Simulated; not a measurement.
Surface energy of the (111) surface of fcc Pb in its 1x1 cell, outermost plane spacing 2.91 Å in the ideal cut, worked from total energies, which count from the potentials' own zero.

These are PBE (plane waves to 420 eV, PAW) values and carry that method's errors.

Model: 9-atom slab, 23.3 Å thick at the start, 12x12x1 mesh, Fermi-Dirac 0.1 eV, dipole correction, all atoms relaxed; start symmetry kept, larger cells not searched; no spin, no spin-orbit, no U.

```csv
quantity,value
"slab, Pb9",-107157.3418 eV
"bulk cell, Pb, on the slab's in-plane mesh",-11906.4118 eV
area of one face,10.993 Å²
```

### Question
What surface energy follows, as the mean over the slab's two faces?

### Answer
the slab holds N = 9 bulk cells, so E(slab) − N·E(bulk) = 0.364 eV. Divided by 2A = 21.99 Å² this is 16.6 meV/Å², and with 1 eV/Å² = 16.02 J/m², γ = 0.27 J/m².
